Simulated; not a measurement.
A geometry from early in the relaxation of the (111) surface of silicon, C on one of 4 atoms under the surface, no caps (bottom of the slab: built like the top, H on every dangling bond, free).

```
CELL_PARAMETERS angstrom
      7.73575     0.00000     0.00000
     -3.86787     6.69935     0.00000
      0.00000     0.00000    28.00000
ATOMIC_POSITIONS crystal
  Si 0.49998 0.00002 0.34370
  Si 0.49998 0.49997 0.34370
  Si 0.00003 0.00002 0.34370
  Si 0.00000 0.50000 0.34368
  Si 0.16665 0.83331 0.37117
  Si 0.16665 0.33335 0.37117
  Si 0.66667 0.83333 0.37118
  Si 0.66669 0.33335 0.37117
  Si 0.66667 0.83333 0.45583
  Si 0.66663 0.33332 0.45578
  Si 0.16668 0.83337 0.45578
  Si 0.16668 0.33332 0.45578
  Si 0.33333 0.66667 0.48413
  Si 0.33333 0.16667 0.48413
  Si 0.83333 0.66667 0.48413
  Si 0.83333 0.16667 0.48413
  Si 0.83333 0.66667 0.56873
  Si 0.83333 0.16667 0.56873
  Si 0.33333 0.66667 0.56873
  Si 0.33333 0.16667 0.56873
  Si 0.49998 0.49996 0.59699
  Si 0.49998 0.00002 0.59699
  Si 0.00000 0.50000 0.60137
  Si 0.00004 0.00002 0.59699
  C  0.00000 0.50000 0.68194
  Si 0.00001 0.00000 0.68213
  Si 0.50000 0.49999 0.68213
  Si 0.50000 0.00000 0.68213
  Si 0.68846 0.34423 0.70504
  Si 0.66667 0.83333 0.70807
  Si 0.15577 0.34423 0.70504
  Si 0.15577 0.81154 0.70504
  H  0.50003 0.99997 0.29027
  H  0.50003 0.50007 0.29027
  H  0.99993 0.99997 0.29027
  H  0.00000 0.50000 0.29026
```

Model: 36-atom slab, 11.7 Å thick at the start with caps and adatoms (thin: gaps and levels are the slab's own), 5x5x1 mesh, Fermi-Dirac 0.025 eV, dipole correction, one frame; start symmetry kept, larger cells not searched; no spin (no spin-polarised run to compare, though such a face may carry moments), no spin-orbit, no U.

Problem. Which of the free atoms feel forces over three tenths of the largest in PBE run with an electronic-structure code, and what are they? Held atoms (counted from 1): 13, 14, 15, 16, 17, 18, 19, 20.

Solution. 

```csv
atom,Fx (eV/Å),Fy,Fz
Si29,1.12,0.65,-0.80
Si31,-1.12,0.65,-0.80
Si32,0.00,-1.29,-0.80
Si23,0.00,0.00,1.15
```
